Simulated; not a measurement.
## (SrO)13/(BaO)3 rock salt (001) superlattice on BaO

A (001) superlattice of 13 layers of SrO and 3 of BaO (both in the rock salt type), in-plane lattice that of BaO; the cell holds Sr13O16Ba3. It is a hypothetical, fully coherent stack, relaxed with its P4/mmm symmetry kept. In-plane polar shifts of the ions, which large tensile strain can favour in rock salt oxides, were therefore not tried.

These are PBE (plane waves to 420 eV, PAW) values and carry that method's errors. Spin–orbit coupling is left out; PBE gaps are too small against experiment. Its k-point mesh 6×6×1, Fermi–Dirac width 0.01 eV.

* **period**: 40.94 Å
* **in-plane lattice vector**: 3.941 Å
* **strain of bulk SrO held on this lattice, in plane and along the normal**: +7.28 %, then -3.54 %
* **PBE gap of the superlattice over the mesh and listed points off it**: 2.32 eV

```
CELL_PARAMETERS angstrom
      3.94120     0.00000     0.00000
      0.00000     3.94120     0.00000
      0.00000     0.00000    40.93667
ATOMIC_POSITIONS crystal
  Sr 0.00000 0.00000 0.99794
  O  0.50000 0.50000 0.99852
  Sr 0.50000 0.50000 0.05925
  O  0.00000 0.00000 0.05901
  Sr 0.00000 0.00000 0.12042
  O  0.50000 0.50000 0.12050
  Sr 0.50000 0.50000 0.18165
  O  0.00000 0.00000 0.18162
  Sr 0.00000 0.00000 0.24286
  O  0.50000 0.50000 0.24287
  Sr 0.50000 0.50000 0.30407
  O  0.00000 0.00000 0.30407
  Sr 0.00000 0.00000 0.36528
  O  0.50000 0.50000 0.36528
  Sr 0.50000 0.50000 0.42650
  O  0.00000 0.00000 0.42650
  Sr 0.00000 0.00000 0.48771
  O  0.50000 0.50000 0.48770
  Sr 0.50000 0.50000 0.54892
  O  0.00000 0.00000 0.54895
  Sr 0.00000 0.00000 0.61015
  O  0.50000 0.50000 0.61006
  Sr 0.50000 0.50000 0.67131
  O  0.00000 0.00000 0.67156
  Sr 0.00000 0.00000 0.73263
  O  0.50000 0.50000 0.73205
  Ba 0.50000 0.50000 0.79701
  O  0.00000 0.00000 0.79593
  Ba 0.00000 0.00000 0.86528
  O  0.50000 0.50000 0.86528
  Ba 0.50000 0.50000 0.93356
  O  0.00000 0.00000 0.93464
```
